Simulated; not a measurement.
## Sr3BiN with two functionals, biaxial strain +0.14 %, plane normal [001], relaxed out of plane

The reference is Sr3BiN in the anti-perovskite structure (space group Pm-3m, No. 221; a = 5.2505 Å; a cell from a computed database, its experimental status unchecked). Axes: x, y, z lie along the cube axes.

(Cell as relaxed with PBE.)

Levels (PAW, earlier PAW set): PBE (420 eV, spin-orbit coupling left out); r2SCAN (500 eV, scalar-relativistic without spin-orbit coupling).

Each level relaxes its own structure.

| base | PBE | r2SCAN |
|---|---|---|
| volume per atom | 28.95 Å³ | 28.51 Å³ |
| lattice parameter a | 5.250 Å | 5.224 Å |
| band gap | 0.29 eV | 0.60 eV |

Perturbation: tensile biaxial strain of 0.14 % in the plane normal to [001], as in epitaxy on a mismatched substrate; the out-of-plane cell vector and the atoms relax.

```tsv
quantity	PBE	r2SCAN
shift of the gap caused by the change	-0.01 eV	___
band gap	0.29 eV	___
volume per atom	29.01 Å³	___
energy relative to the base (free energy F)	0.0 meV/atom	___
```

**Question.** Predict the r2SCAN column.

**Answer.** 
- shift of the gap caused by the change, r2SCAN: -0.01 eV
- band gap, r2SCAN: 0.59 eV
- volume per atom, r2SCAN: 28.57 Å³
- energy relative to the base (free energy F), r2SCAN: 0.0 meV/atom

PBE's band gap lies 0.30 eV below r2SCAN's; PBE's volume per atom lies 0.44 Å³ above r2SCAN's (1.5 %); the two agree on the shift of the gap caused by the change and energy relative to the base. Neither level is exact; r2SCAN is the comparison here, not a measurement.

Spin-orbit coupling, missing from the scalar runs, can matter with Bi. No phonon test of stability was made. The zero or small gap of Sr3BiN can change with the level of theory.
